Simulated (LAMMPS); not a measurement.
Mo (bcc) at 200 K and zero pressure, started from the crystal, with several potentials, in cells of their own sizes.

Potentials compared:
- MEAM MoCoNiVFeAlCr_2nn.meam: classical MD, pair style meam, file MoCoNiVFeAlCr_2nn.meam (LAMMPS); Wang, J., Kwon, H., Kim, H.S. et al. A neural network model for high entropy alloy design. npj Comput Mater 9, 60 (2023).
- MEAM library.meam-Mo: classical MD, pair style meam, file library.meam (library.meam-Mo) (LAMMPS); Baskes, Phys Rev B, 46, 2727-2742 (1992)
- SNAP Mo_Chen_PRM2017.snap: MD with a machine-learned potential, pair style snap, file Mo_Chen_PRM2017.snap (LAMMPS)
- SNAP Mo_Zuo_JPCA2020.quadratic.snap: MD with a machine-learned potential, pair style snap, file Mo_Zuo_JPCA2020.quadratic.snap (LAMMPS); Y. Zuo, C. Chen, X, Li, Z. Deng, Y. Chen, J. Behler, G. Csányi, A. V. Shapeev, A. P. Thompson, M. A. Wood, S. P. Ong, "Performance and Cost Assessment of Machine Learning Interatomic Potentials" J. Phys. Chem. A 124, 4, 731-745 (2020)
- SNAP Mo_Zuo_JPCA2020.snap: MD with a machine-learned potential, pair style snap, file Mo_Zuo_JPCA2020.snap (LAMMPS); Y. Zuo, C. Chen, X, Li, Z. Deng, Y. Chen, J. Behler, G. Csányi, A. V. Shapeev, A. P. Thompson, M. A. Wood, S. P. Ong, "Performance and Cost Assessment of Machine Learning Interatomic Potentials" J. Phys. Chem. A 124, 4, 731-745 (2020)

```
potential                                                           state                    volume   first peak of g(r)       coordination number  mean phonon frequency  rough cost (ms per atom and simulated ps)
-----------------------------------  ------------------------------------  ------------------------  -------------------  ------------------------  ---------------------  -----------------------------------------
MEAM MoCoNiVFeAlCr_2nn.meam           crystal; no diffusion seen in 30 ps  15.6302 ± 0.0001 Å³/atom  2.73 Å, height 12.0  14.0 (counted to 3.78 Å)                7.1 THz                                   10 to 30
MEAM library.meam-Mo                  crystal; no diffusion seen in 30 ps  15.7012 ± 0.0002 Å³/atom   2.73 Å, height 9.1  14.0 (counted to 3.82 Å)                5.0 THz                                    3 to 10
SNAP Mo_Chen_PRM2017.snap            crystal; no diffusion seen in 9.0 ps  15.8469 ± 0.0006 Å³/atom  2.74 Å, height 10.5   8.0 (counted to 2.98 Å)                      -                                 100 to 300
SNAP Mo_Zuo_JPCA2020.quadratic.snap  crystal; no diffusion seen in 9.0 ps  15.9872 ± 0.0003 Å³/atom  2.75 Å, height 10.0   8.0 (counted to 2.98 Å)                5.6 THz                                 100 to 300
SNAP Mo_Zuo_JPCA2020.snap            crystal; no diffusion seen in 9.0 ps  15.9520 ± 0.0002 Å³/atom  2.74 Å, height 10.6   8.0 (counted to 2.98 Å)                5.6 THz                                 100 to 300
```

Costs are rough: whole-run CPU time with set-up and analysis, from shared machines, in bands a factor of about three wide.

Caution: the potential MEAM library.meam-Mo is a first-neighbour MEAM set with a 4 Å cutoff, used here without a parameter file and away from the static properties it was fitted to.

States go by the mean squared displacement: a species diffuses where it passes 1.5 Å², still rises and gives D over 1e-6 cm²/s; a crystal has left its structure where atoms lie 0.35 Å off their sites on average or a cubic box changes its shape by 3 %, or the axial ratios of another lie 8 % off the starting cell's, which the potential's own relaxation can also do.

Errors shown are sampling errors alone.
